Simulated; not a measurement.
Uncharged defects in Al (fcc)

Each row is a formation energy against the perfect crystal and the reservoirs in brackets; V_X is an empty X site, X_Y an X atom on a Y site, X_i an atom off the sites. Values in eV.

All numbers come from an electronic-structure code, plane waves with PAW, the program's default PAW set, cutoff 420 eV, 500 eV for r2SCAN. The structures are at rest with PBE, within the held lattices; other levels are single points on them. Neutral cells; Fermi-Dirac smearing of at most 0.10 eV in the solids, energies taken to zero width. The lattices are those relaxed with PBE, so at other levels the solids can be strained, which adds to the spread. Larger cells are relaxed from a start prepared with the learned potential CHGNet, on a coarser mesh till forces fall under 0.03 eV/Å, which some starts already meet. A dispersion term (D3(BJ), or D4 for r2SCAN) was computed beside these levels and is taken off wherever the name lacks it. The PAW files were made for PBE and serve at the other functionals too. Space groups of crystals are read within 0.01 Å. No zero-point or thermal terms. Cells are local rest points, mostly with their start's symmetry. The runs are scalar-relativistic, without spin-orbit coupling. No correction for cell size. Mesh and cell size may move defect energies by 0.1 eV or more. For some rows a cell is symmetric and got no random move, so less symmetric positions weren't tried.

```json
[
 {"system": "Au_Al (64 sites; Au (fcc))", "PBE": "-0.53", "r2SCAN": "-0.43", "PBEsol": "-0.60", "RPBE": "-0.49", "LDA": "-0.66"},
 {"system": "O_i (108 sites; O_i amid 6 Al; O2 (gas))", "PBE": "-1.99", "r2SCAN": "[?]", "PBEsol": "-2.26", "RPBE": "-1.61", "LDA": "-2.79"},
 {"system": "Si_Al (108 sites)", "PBE": "0.39", "r2SCAN": "0.60", "PBEsol": "0.29", "RPBE": "0.40", "LDA": "0.35"},
 {"system": "Sc_Al + V_Al (108 sites; V_Al amid 12 Al; 2.7 Å apart; Sc (hcp))", "PBE": "-0.31", "r2SCAN": "-0.34", "PBEsol": "-0.26", "RPBE": "-0.28", "LDA": "-0.38"}
]
```

Question: Fill in the missing entries.

Answer: 
- O_i (108 sites; O_i amid 6 Al; O2 (gas)), r2SCAN: -2.14
